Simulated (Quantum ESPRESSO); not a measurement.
Input and output of a self-consistent single point for Mg14NiSn (Amm2, 16 atoms in the cell) (Quantum ESPRESSO)

Method: PBEsol, SSSP 1.1.2 efficiency (PBE) pseudopotentials (plane waves; Quantum ESPRESSO).

Input as run:

```fortran
&CONTROL
  calculation = 'scf'
  prefix = 'mg14nisn'
  outdir = './tmp'
  pseudo_dir = './'
  tprnfor = .true.
  tstress = .true.
/
&SYSTEM
  ibrav = 0
  nat = 16
  ntyp = 3
  ecutwfc = 50
  ecutrho = 400
  occupations = 'smearing'
  smearing = 'marzari-vanderbilt'
  degauss = 0.0073499
  input_dft = 'pbesol'
/
&ELECTRONS
  conv_thr = 1.0d-9
  mixing_beta = 0.7
/
ATOMIC_SPECIES
Mg    24.3050  Mg.pbe-n-kjpaw_psl.0.3.0.UPF
Ni    58.6934  ni_pbe_v1.4.uspp.F.UPF
Sn   118.7100  Sn_pbe_v1.uspp.F.UPF
CELL_PARAMETERS {angstrom}
  10.1525000000     0.0000000000     0.0000000000
   0.0000000000     3.1391400000     5.3905000000
   0.0000000000    -3.1391400000     5.3905000000
ATOMIC_POSITIONS {crystal}
Mg    0.0000000000    0.1660700000    0.1660700000
Mg    0.0000000000    0.6646400000    0.6646400000
Mg    0.5000000000    0.1625900000    0.6647100000
Mg    0.5000000000    0.6647100000    0.1625900000
Mg    0.0000000000    0.1698500000    0.6651700000
Mg    0.0000000000    0.6651700000    0.1698500000
Mg    0.2639900000    0.3283600000    0.8440200000
Mg    0.7360100000    0.8440200000    0.3283600000
Mg    0.7360100000    0.3283600000    0.8440200000
Mg    0.2639900000    0.8440200000    0.3283600000
Mg    0.2619400000    0.3281900000    0.3281900000
Mg    0.7380600000    0.3281900000    0.3281900000
Mg    0.2465000000    0.8334800000    0.8334800000
Mg    0.7535000000    0.8334800000    0.8334800000
Ni    0.5000000000    0.1688000000    0.1688000000
Sn    0.5000000000    0.6700400000    0.6700400000
K_POINTS {automatic}
2 5 5  1 1 1
```

Output, abridged:

```
     file Mg.pbe-n-kjpaw_psl.0.3.0.UPF: wavefunction(s)  3S renormalized

     Message from routine setup:
     using ibrav=0 with symmetry is DISCOURAGED, use correct ibrav instead
     G-vector sticks info
     --------------------
     sticks:   dense  smooth     PW     G-vecs:    dense   smooth      PW
     Sum        7197    3607   1005               313279   110841   16539

     bravais-lattice index     =            0
     lattice parameter (alat)  =      19.1854  a.u.
     unit-cell volume          =    2318.6721 (a.u.)^3
     number of atoms/cell      =           16
     number of atomic types    =            3
     number of electrons       =        60.00
     number of Kohn-Sham states=           36
     kinetic-energy cutoff     =      50.0000  Ry
     charge density cutoff     =     400.0000  Ry
     scf convergence threshold =      1.0E-09
     mixing beta               =       0.7000
     number of iterations used =            8  plain     mixing
     Exchange-correlation= PBESOL
                           (   1   4  10   8   0   0   0)

     crystal axes: (cart. coord. in units of alat)
               a(1) = (   1.000000   0.000000   0.000000 )
               a(2) = (   0.000000   0.309199   0.530953 )
               a(3) = (   0.000000  -0.309199   0.530953 )

     reciprocal axes: (cart. coord. in units 2 pi/alat)
               b(1) = (  1.000000  0.000000 -0.000000 )
               b(2) = ( -0.000000  1.617083  0.941703 )
               b(3) = (  0.000000 -1.617083  0.941703 )

     ./Mg.pbe-n-kjpaw_psl.0.3.0.UPF
     Pseudo is Projector augmented-wave + core cor, Zval =  2.0
     Shape of augmentation charge: PSQ
     Using radial grid of 1129 points,  4 beta functions with:
     Q(r) pseudized with 0 coefficients

     ./ni_pbe_v1.4.uspp.F.UPF
     Pseudo is Ultrasoft + core correction, Zval = 18.0
     Using radial grid of  865 points,  6 beta functions with:
   [... lines left out ...]
        15        Ni     tau(  15) = (   0.5000000   0.0000000   0.1792497  )
        16        Sn     tau(  16) = (   0.5000000   0.0000000   0.7115195  )

     number of k points=     9  Marzari-Vanderbilt smearing, width (Ry)=  0.0073
                       cart. coord. in units 2pi/alat
        k(    1) = (   0.2500000   0.0000000   0.1883406), wk =   0.1600000
        k(    2) = (   0.2500000  -0.3234166   0.3766812), wk =   0.3200000
        k(    3) = (   0.2500000   0.9702498  -0.3766812), wk =   0.3200000
        k(    4) = (   0.2500000   0.6468332  -0.1883406), wk =   0.3200000
        k(    5) = (   0.2500000   0.3234166   0.0000000), wk =   0.1600000
        k(    6) = (   0.2500000   0.0000000   0.5650218), wk =   0.1600000
        k(    7) = (   0.2500000   1.2936664  -0.1883406), wk =   0.3200000
        k(    8) = (   0.2500000   0.9702498   0.0000000), wk =   0.1600000
        k(    9) = (   0.2500000   0.0000000  -0.9417030), wk =   0.0800000

     Dense  grid:   313279 G-vectors     FFT dimensions: ( 125,  75,  75)

     Smooth grid:   110841 G-vectors     FFT dimensions: (  90,  54,  54)

     Initial potential from superposition of free atoms

     starting charge      56.9870, renormalised to      60.0000
     Self-consistent Calculation

     iteration #  1     ecut=    50.00 Ry     beta= 0.70
     Davidson diagonalization with overlap
     ethr =  1.00E-02,  avg # of iterations =  3.0

     total energy              =    -939.12005543 Ry
     estimated scf accuracy    <      33.54378324 Ry

     iteration #  2     ecut=    50.00 Ry     beta= 0.70
     Davidson diagonalization with overlap
     ethr =  1.00E-02,  avg # of iterations =  6.3

     total energy              =    -957.62115036 Ry
     estimated scf accuracy    <     120.40535107 Ry

     iteration #  3     ecut=    50.00 Ry     beta= 0.70
     Davidson diagonalization with overlap
     ethr =  1.00E-02,  avg # of iterations =  5.4

     total energy              =    -965.81298577 Ry
     estimated scf accuracy    <      22.12262450 Ry

   [... 17 blocks of this kind left out ...]

     iteration # 21     ecut=    50.00 Ry     beta= 0.70
     Davidson diagonalization with overlap
     ethr =  6.97E-11,  avg # of iterations =  1.0

     total energy              =    -964.28996803 Ry
     estimated scf accuracy    <       0.00000002 Ry

     iteration # 22     ecut=    50.00 Ry     beta= 0.70
     Davidson diagonalization with overlap
     ethr =  3.55E-11,  avg # of iterations =  1.8
     End of self-consistent calculation

          k = 0.2500 0.0000 0.1883 ( 13858 PWs)   bands (ev):

   -97.5822 -58.0442 -58.0117 -57.9984 -16.3909 -16.3842 -16.3830 -16.3732
   -16.3577  -3.7004  -1.7622  -0.5825   0.6189   1.5941   1.8234   2.0817
     2.2863   2.4951   2.6962   2.8594   2.8649   3.2196   3.3342   3.4385
     3.5793   3.6997   3.7691   3.9389   3.9903   4.0856   4.2480   4.8248
     5.0077   5.0204   5.3403   5.6710

          k = 0.2500-0.3234 0.3767 ( 13844 PWs)   bands (ev):

   -97.5822 -58.0442 -58.0117 -57.9984 -16.3908 -16.3842 -16.3830 -16.3731
   -16.3575  -3.5318  -1.4803  -0.5394   0.2211   0.7872   1.1172   1.6457
     1.8610   2.1379   2.4820   2.7314   2.9954   3.2055   3.4590   3.5546
     3.6624   3.7647   3.9066   3.9810   4.4130   4.5149   4.9960   5.1851
     5.3571   5.6291   5.7930   5.9112

   [... 7 blocks of this kind left out ...]

     the Fermi energy is     4.8838 ev

!    total energy              =    -964.28996803 Ry
     estimated scf accuracy    <          1.8E-10 Ry
     smearing contrib. (-TS)   =      -0.00049625 Ry
     internal energy E=F+TS    =    -964.28947177 Ry

     The total energy is F=E-TS. E is the sum of the following terms:
     one-electron contribution =    -610.29234156 Ry
     hartree contribution      =     327.18765410 Ry
     xc contribution           =    -104.62862439 Ry
     ewald contribution        =    -150.28896549 Ry
     one-center paw contrib.   =    -426.26719444 Ry

     convergence has been achieved in  22 iterations

     Forces acting on atoms (cartesian axes, Ry/au):

     atom    1 type  1   force =     0.00000000    0.00000000   -0.00099858
     atom    2 type  1   force =     0.00000000    0.00000000   -0.00164145
     atom    3 type  1   force =     0.00000000   -0.00008248   -0.00091009
     atom    4 type  1   force =     0.00000000    0.00008248   -0.00091009
     atom    5 type  1   force =     0.00000000    0.00060355    0.00097000
     atom    6 type  1   force =     0.00000000   -0.00060355    0.00097000
     atom    7 type  1   force =     0.00178349   -0.00274540   -0.00221237
     atom    8 type  1   force =    -0.00178349    0.00274540   -0.00221237
     atom    9 type  1   force =    -0.00178349   -0.00274540   -0.00221237
     atom   10 type  1   force =     0.00178349    0.00274540   -0.00221237
     atom   11 type  1   force =     0.00003246    0.00000000    0.00127195
     atom   12 type  1   force =    -0.00003246    0.00000000    0.00127195
     atom   13 type  1   force =     0.00018858    0.00000000    0.00419887
     atom   14 type  1   force =    -0.00018858    0.00000000    0.00419887
     atom   15 type  2   force =     0.00000000    0.00000000    0.00137583
     atom   16 type  3   force =     0.00000000    0.00000000   -0.00094778

     Total force =     0.010573     Total SCF correction =     0.000011

          total   stress  (Ry/bohr**3)                   (kbar)     P=       -8.18
  -0.00013139   0.00000000   0.00000000          -19.33        0.00        0.00
   0.00000000  -0.00005933  -0.00000000            0.00       -8.73       -0.00
   0.00000000  -0.00000000   0.00002400            0.00       -0.00        3.53

   JOB DONE.
```

The run converged in 22 iterations.

The starting cell comes from a database of computed structures (which also holds hypothetical and non-ambient phases and stackings), without a prior relaxation at this level. Spin polarisation is off.

Cost on one core of a shared machine: roughly 9 min.
